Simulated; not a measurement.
O2 on the 1x1 (10-10) surface of wurtzite ZnO (cut with top plane O + Zn), one in a 2x1 cell, energies for each (34.7 Å²). Energies are against O2(g), without zero-point or thermal terms; each row is named by its start (#2, #3: further inequivalent places of a kind).

Host crystal: wurtzite ZnO, with a band gap (PBE, scalar-relativistic without spin-orbit coupling).

Method: PBE with D3(BJ) dispersion (plane waves to 420 eV, PAW).

Slab: 34 atoms counting the O2, 9.4 Å thick at the start under the adsorbate (thin: gaps and levels are the slab's own); k 3x4x1, smearing 0.01 eV, dipole-corrected; 16 atoms held, the rest relaxed; each run with such symmetry as its start has; spin-polarised from one start with parallel moments (other orders not tried), no spin-orbit, no U.

A negative adsorption energy means that the adsorbate is more stable on the surface than in its reference. Starts that drift may end in the same place. Heights count from the host atoms within 0.3 Å of the top one. For top Zn #2 these include a surface Zn, which lowers the zero: over the mean of the top O and Zn atoms, all three rows at -0.17 eV lie at the same height, 2.26 Å.

```tsv
starting site	E_ads (eV)	height (Å)	nearest host atom (Å)	bonded to	change of the vacuum step (eV)	lateral drift (Å)	moment (μB)
top O	-0.11	2.87	O 3.10	none within bonding distance	-0.02	1.1	2.0
top Zn	-0.17	2.09	Zn 2.60	none within bonding distance	-0.29	1.0	2.0
top Zn #2	-0.17	2.20	Zn 2.52	none within bonding distance	-0.23	2.6	2.0
over O at depth 0.9 Å	-0.17	2.09	Zn 2.58	none within bonding distance	-0.31	1.7	2.0
hollow O-O-Zn-Zn-Zn	-0.14	2.23	Zn 2.82	none within bonding distance	-0.27	1.1	2.0
```
